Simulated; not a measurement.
**SiO2, response to strain**

Take SiO$_{2}$ (space group P3_221, No. 154) as the base.

```yaml
crystal:
  lattice:
    - [5.02211, 0.00000, 0.00000]
    - [-2.51105, 4.34927, 0.00000]
    - [0.00000, 0.00000, 5.51028]
  atoms:
    - { symbol: Si, position: [0.47673, 0.47673, 0.00000] }
    - { symbol: Si, position: [0.52327, 0.00000, 0.66667] }
    - { symbol: Si, position: [0.00000, 0.52327, 0.33333] }
    - { symbol: O, position: [0.41453, 0.15915, 0.87178] }
    - { symbol: O, position: [0.84085, 0.25538, 0.53845] }
    - { symbol: O, position: [0.15915, 0.41453, 0.12822] }
    - { symbol: O, position: [0.58547, 0.74462, 0.79488] }
    - { symbol: O, position: [0.25538, 0.84085, 0.46155] }
    - { symbol: O, position: [0.74462, 0.58547, 0.20512] }
```

Strains are applied to the cell and any free atomic positions relax.

Level of theory: PBE/PAW, scalar-relativistic without spin-orbit coupling.

Notes on the quantities. pressure: mean of the normal stresses, compression positive.

```json
[
 {"change": "base", "band gap": "5.68 eV", "gap character": "indirect, K → Γ", "largest internal atomic displacement": "–", "volume per atom": "13.37 Å³", "pressure": "0.00 GPa"},
 {"change": "isotropic strain +0.75 %", "band gap": "5.62 eV", "gap character": "indirect, M → Γ", "largest internal atomic displacement": "0.069 Å", "volume per atom": "13.68 Å³", "pressure": "-0.68 GPa"},
 {"change": "isotropic strain +1.50 %", "band gap": "5.54 eV", "gap character": "indirect, M → Γ", "largest internal atomic displacement": "0.166 Å", "volume per atom": "13.98 Å³", "pressure": "-1.30 GPa"},
 {"change": "isotropic strain +2.25 %", "band gap": "5.43 eV", "gap character": "indirect, Γ–A (75 % along) → Γ", "largest internal atomic displacement": "0.330 Å", "volume per atom": "14.30 Å³", "pressure": "-2.68 GPa"},
 {"change": "isotropic strain +3.00 %", "band gap": "5.29 eV", "gap character": "indirect, Γ–A (75 % along) → Γ", "largest internal atomic displacement": "0.334 Å", "volume per atom": "14.61 Å³", "pressure": "-5.37 GPa"}
]
```

No phonon test of stability was made. Under isotropic strain +2.25 % and isotropic strain +3.00 % atoms moved by over 0.3 Å (layers or molecules slid or turned), so the response is not a plain elastic one.
